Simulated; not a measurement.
## KMgF3, pressure series

Consider KMgF₃ in the cubic perovskite structure (space group Pm-3m, No. 221).

```yaml
crystal:
  lattice:
    - [4.05412, 0.00000, 0.00000]
    - [0.00000, 4.05412, 0.00000]
    - [0.00000, 0.00000, 4.05412]
  atoms:
    - { symbol: K, position: [0.00000, 0.00000, 0.00000] }
    - { symbol: Mg, position: [0.50000, 0.50000, 0.50000] }
    - { symbol: F, position: [0.50000, 0.00000, 0.50000] }
    - { symbol: F, position: [0.00000, 0.50000, 0.50000] }
    - { symbol: F, position: [0.50000, 0.50000, 0.00000] }
```

Cell and atoms are relaxed at each pressure.

Level of theory: DFT with PBE, PAW potentials and a 420 eV plane-wave cutoff, without spin-orbit coupling.

Notes on the quantities. enthalpy: H = E + PV relative to the base's energy.

```
case              lattice parameter a  band gap       enthalpy
----------------  -------------------  --------  -------------
base                          4.054 Å   6.96 eV              –
pressure −2 GPa               4.098 Å   6.73 eV  -0.17 eV/atom
pressure −1 GPa               4.075 Å   6.85 eV  -0.08 eV/atom
pressure 0.3 GPa              4.048 Å   6.99 eV  +0.02 eV/atom
pressure 0.7 GPa              4.040 Å   7.03 eV  +0.06 eV/atom
pressure 1.5 GPa              4.025 Å   7.12 eV  +0.12 eV/atom
pressure 3 GPa                3.999 Å   7.26 eV  +0.24 eV/atom
pressure 5 GPa                3.967 Å   7.44 eV  +0.40 eV/atom
pressure 7.5 GPa              3.932 Å   7.65 eV  +0.59 eV/atom
pressure 10 GPa               3.900 Å   7.85 eV  +0.78 eV/atom
```

Load acts through the strain it causes; cell and atoms are relaxed under it. Whether these cells are dynamically stable was not tested. No other phases were tried under pressure.
